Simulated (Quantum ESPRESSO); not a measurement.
# Worked example: self-consistent single point of ScBr₂O₆H₁₁ (P-1, 40 atoms in the cell) in Quantum ESPRESSO

Computed with PBEsol, PseudoDojo standard norm-conserving (PBESOL) pseudopotentials (plane waves; Quantum ESPRESSO 7.5).

This input was run:

```fortran
&CONTROL
 calculation = 'scf'
 prefix = 'sch11(bro3)2'
 outdir = './out'
 pseudo_dir = './'
 tprnfor = .true.
 tstress = .true.
/
&SYSTEM
 ibrav = 0
 nat = 40
 ntyp = 4
 ecutwfc = 85
 occupations = 'smearing'
 smearing = 'fd'
 degauss = 0.0073499
/
&ELECTRONS
 conv_thr = 1.0d-10
/
ATOMIC_SPECIES
Sc    44.9559  Sc.upf
Br    79.9040  Br.upf
O     15.9990  O.upf
H      1.0080  H.upf
CELL_PARAMETERS {bohr}
  14.232156723     0.000000000     0.000000000
  -3.156677887    15.754690165     0.000000000
  -6.885232253    -2.887242626    14.787199522
ATOMIC_POSITIONS {alat}
Sc    0.535176197    0.865458737    0.338859201
Sc   -0.240755143    0.038652129    0.700140004
Br    0.754404527    0.327639919    0.087327883
Br   -0.459983473    0.576470947    0.951671322
Br    0.261376638    0.214211631    0.315731078
Br    0.033044416    0.689899235    0.723268127
O    -0.452497347    0.878183259    0.614651150
O     0.746918401    0.025927607    0.424348055
O    -0.243180715    0.983638556    0.191175854
O     0.537601769   -0.079527691    0.847823351
O     0.310362134    0.973675280    0.184941859
O    -0.015941080   -0.069564414    0.854057347
O     0.335328066    0.654662347    0.401988792
O    -0.040907012    0.249448519    0.637010413
O    -0.262936580    0.653593241    0.390455901
O     0.557357634    0.250517624    0.648543304
O     0.531436578    0.703845158    0.086257714
O    -0.237015524    0.200265708    0.952741491
H    -0.446347750    0.787316325    0.684700476
H     0.740768803    0.116794541    0.354298729
H    -0.159154741    0.925831516    0.134030897
H     0.453575795   -0.021720651    0.904968308
H     0.029486448   -0.020665483    0.219228832
H     0.264934606    0.924776349    0.819770373
H     0.227763547    0.915590789    0.118445909
H     0.066657507   -0.011479923    0.920553296
H     0.480834198   -0.033358207    0.227540826
H    -0.186413144    0.937469073    0.811458379
H     0.315234760    0.548921854    0.352220731
H    -0.020813706    0.355189011    0.686778474
H     0.256570568    0.655681991    0.491446624
H     0.037850486    0.248428875    0.547552581
H    -0.187301020    0.648651972    0.482095631
H     0.481722074    0.255458894    0.556903574
H    -0.228683888    0.570007203    0.317933757
H     0.523104942    0.334103663    0.721065448
H     0.041781840    0.545890770    1.014063224
H     0.252639214    0.358220096    0.024935981
H     0.579672384    0.601812814    0.052988960
H    -0.285251330    0.302298052    0.986010246
K_POINTS {automatic}
2 2 2  0 0 0
```

Output, abridged:

```
     Message from routine setup:
     using ibrav=0 with symmetry is DISCOURAGED, use correct ibrav instead
     G-vector sticks info
     --------------------
     sticks:   dense  smooth     PW     G-vecs:    dense   smooth      PW
     Sum        6067    6067   1673               351085   351085   51207

     bravais-lattice index     =            0
     lattice parameter (alat)  =      14.2322  a.u.
     unit-cell volume          =    3315.6335 (a.u.)^3
     number of atoms/cell      =           40
     number of atomic types    =            4
     number of electrons       =       144.00
     number of Kohn-Sham states=           86
     kinetic-energy cutoff     =      85.0000  Ry
     charge density cutoff     =     340.0000  Ry
     scf convergence threshold =      1.0E-10
     mixing beta               =       0.7000
     number of iterations used =            8  plain     mixing
     Exchange-correlation= PBESOL
                           (   1   4  10   8   0   0   0)

     crystal axes: (cart. coord. in units of alat)
               a(1) = (   1.000000   0.000000   0.000000 )
               a(2) = (  -0.221799   1.106978   0.000000 )
               a(3) = (  -0.483780  -0.202868   1.038999 )

     reciprocal axes: (cart. coord. in units 2 pi/alat)
               b(1) = (  1.000000  0.200364  0.504743 )
               b(2) = ( -0.000000  0.903360  0.176384 )
               b(3) = (  0.000000 -0.000000  0.962465 )

     ./Sc.upf
     Pseudo is Norm-conserving + core correction, Zval = 11.0
     Using radial grid of 1642 points,  6 beta functions with:

     ./Br.upf
     Pseudo is Norm-conserving + core correction, Zval =  7.0
     Using radial grid of 1098 points,  6 beta functions with:

     ./O.upf
     Pseudo is Norm-conserving + core correction, Zval =  6.0
     Using radial grid of  936 points,  5 beta functions with:

     ./H.upf
     Pseudo is Norm-conserving, Zval =  1.0
   [... lines left out ...]
        37        H      tau(  37) = (   0.0417818   0.5458908   1.0140632  )
        38        H      tau(  38) = (   0.2526392   0.3582201   0.0249360  )
        39        H      tau(  39) = (   0.5796724   0.6018128   0.0529890  )
        40        H      tau(  40) = (  -0.2852513   0.3022981   0.9860102  )

     number of k points=     8  Fermi-Dirac smearing, width (Ry)=  0.0073
                       cart. coord. in units 2pi/alat
        k(    1) = (   0.0000000   0.0000000   0.0000000), wk =   0.2500000
        k(    2) = (   0.0000000   0.0000000  -0.4812323), wk =   0.2500000
        k(    3) = (   0.0000000  -0.4516800  -0.0881918), wk =   0.2500000
        k(    4) = (   0.0000000  -0.4516800  -0.5694241), wk =   0.2500000
        k(    5) = (  -0.5000000  -0.1001822  -0.2523714), wk =   0.2500000
        k(    6) = (  -0.5000000  -0.1001822  -0.7336037), wk =   0.2500000
        k(    7) = (  -0.5000000  -0.5518622  -0.3405632), wk =   0.2500000
        k(    8) = (  -0.5000000  -0.5518622  -0.8217955), wk =   0.2500000

     Dense  grid:   351085 G-vectors     FFT dimensions: (  90,  96, 100)

     Initial potential from superposition of free atoms

     starting charge     143.9947, renormalised to     144.0000
     Self-consistent Calculation

     iteration #  1     ecut=    85.00 Ry     beta= 0.70
     Davidson diagonalization with overlap
     ethr =  1.00E-02,  avg # of iterations =  3.6

     total energy              =    -739.11523075 Ry
     estimated scf accuracy    <       5.64722669 Ry

     iteration #  2     ecut=    85.00 Ry     beta= 0.70
     Davidson diagonalization with overlap
     ethr =  3.92E-03,  avg # of iterations =  2.0

     total energy              =    -739.51278076 Ry
     estimated scf accuracy    <       7.09853525 Ry

     iteration #  3     ecut=    85.00 Ry     beta= 0.70
     Davidson diagonalization with overlap
     ethr =  3.92E-03,  avg # of iterations =  2.0

     total energy              =    -741.33866246 Ry
     estimated scf accuracy    <       0.81821521 Ry

   [... 9 blocks of this kind left out ...]

     iteration # 13     ecut=    85.00 Ry     beta= 0.70
     Davidson diagonalization with overlap
     ethr =  5.37E-12,  avg # of iterations =  2.0

     total energy              =    -741.41828026 Ry
     estimated scf accuracy    <          2.0E-10 Ry

     iteration # 14     ecut=    85.00 Ry     beta= 0.70
     Davidson diagonalization with overlap
     ethr =  1.41E-13,  avg # of iterations =  3.0
     End of self-consistent calculation

          k = 0.0000 0.0000 0.0000 ( 43927 PWs)   bands (ev):

   -48.4916 -48.4838 -27.3113 -27.2412 -27.2357 -27.2320 -27.1945 -27.1516
   -21.0286 -20.9760 -20.8841 -20.8569 -20.8254 -20.7999 -20.7634 -20.7587
   -20.5102 -20.4755 -18.5529 -18.3830 -12.1689 -12.1413 -11.7347 -11.6973
    -8.7550  -8.6970  -8.5701  -8.5613  -8.5145  -8.4992  -8.3912  -8.3342
    -7.8077  -7.7509  -6.9988  -6.2516  -6.0497  -5.4547  -5.4492  -5.3494
    -5.3022  -5.2939  -5.2733  -5.0460  -4.9914  -4.8960  -3.1634  -3.0569
    -2.7210  -2.5964  -2.5711  -2.4707  -2.3522  -2.2843  -2.2149  -2.1351
    -1.9554  -1.9497  -1.7436  -1.3584  -0.5104  -0.4446  -0.3813  -0.3253
    -0.2927  -0.2924  -0.0775  -0.0394   0.0566   0.2193   0.4177   0.5899
     3.8344   3.9495   4.2372   4.3013   4.5308   4.8078   5.1283   5.1488
     5.2295   5.4105   5.5814   6.9776   7.3838   7.5279

          k = 0.0000 0.0000-0.4812 ( 43846 PWs)   bands (ev):

   -48.4916 -48.4838 -27.3113 -27.2412 -27.2357 -27.2319 -27.1944 -27.1516
   -21.0079 -20.9975 -20.8815 -20.8597 -20.8239 -20.7989 -20.7650 -20.7585
   -20.5077 -20.4780 -18.5531 -18.3827 -12.1552 -12.1471 -11.7320 -11.7029
    -8.7316  -8.7269  -8.5811  -8.5570  -8.5281  -8.5087  -8.4053  -8.3387
    -7.7802  -7.7303  -7.0068  -6.2446  -6.0704  -5.4519  -5.4338  -5.3357
    -5.3092  -5.2911  -5.2616  -5.0620  -4.9630  -4.8963  -3.1604  -3.0835
    -2.6466  -2.6289  -2.5660  -2.4396  -2.3501  -2.2978  -2.2217  -2.0838
    -2.0711  -1.8556  -1.8313  -1.3119  -0.4697  -0.4519  -0.3802  -0.3700
    -0.3507  -0.3322  -0.1266  -0.0324   0.0699   0.2220   0.4072   0.5770
     3.8487   3.9532   4.2254   4.2907   4.7882   5.0305   5.0621   5.2269
     5.4244   5.4875   5.6865   5.8884   7.2587   7.3766

   [... 6 blocks of this kind left out ...]

     the Fermi energy is     2.2072 ev

!    total energy              =    -741.41828026 Ry
     estimated scf accuracy    <          4.5E-11 Ry
     smearing contrib. (-TS)   =      -0.00000005 Ry
     internal energy E=F+TS    =    -741.41828021 Ry

     The total energy is F=E-TS. E is the sum of the following terms:
   [... lines left out ...]

     convergence has been achieved in  14 iterations

     Forces acting on atoms (cartesian axes, Ry/au):

     atom    1 type  1   force =    -0.00020395    0.00427166    0.00582943
     atom    2 type  1   force =     0.00020395   -0.00427166   -0.00582943
     atom    3 type  2   force =    -0.00377670   -0.00198202   -0.00360002
     atom    4 type  2   force =     0.00377670    0.00198202    0.00360002
     atom    5 type  2   force =     0.00018085    0.00394116    0.00278774
     atom    6 type  2   force =    -0.00018085   -0.00394116   -0.00278774
   [... 29 lines left out ...]
     atom   36 type  4   force =    -0.06512956    0.19659440    0.18851744
     atom   37 type  4   force =    -0.02783815    0.11910334   -0.15932912
     atom   38 type  4   force =     0.02783815   -0.11910334    0.15932912
     atom   39 type  4   force =     0.10848992   -0.22915088   -0.01287830
     atom   40 type  4   force =    -0.10848992    0.22915088    0.01287830

     Total force =     1.391654     Total SCF correction =     0.000015

          total   stress  (Ry/bohr**3)                   (kbar)     P=       99.15
   0.00038503  -0.00016848  -0.00006857           56.64      -24.78      -10.09
  -0.00016848   0.00098070   0.00022055          -24.78      144.27       32.44
  -0.00006857   0.00022055   0.00065625          -10.09       32.44       96.54

   JOB DONE.
```

The run converged in 14 iterations.

The starting cell comes from a database of published, mostly measured structures (it also holds non-ambient and calculated ones), without a prior relaxation at this level. Its lattice was rescaled by a random factor within 2.5 % of one. The O–H bonds are too short, as is usual for hydrogen positions from X-ray diffraction, and forces reach about 8 eV/Å. These compressed bonds also add to the pressure of about 10 GPa, which therefore doesn't show how far the cell is from its equilibrium volume. The hydrogen positions should be relaxed first.

Cost on one core of a shared machine: roughly 20 min.
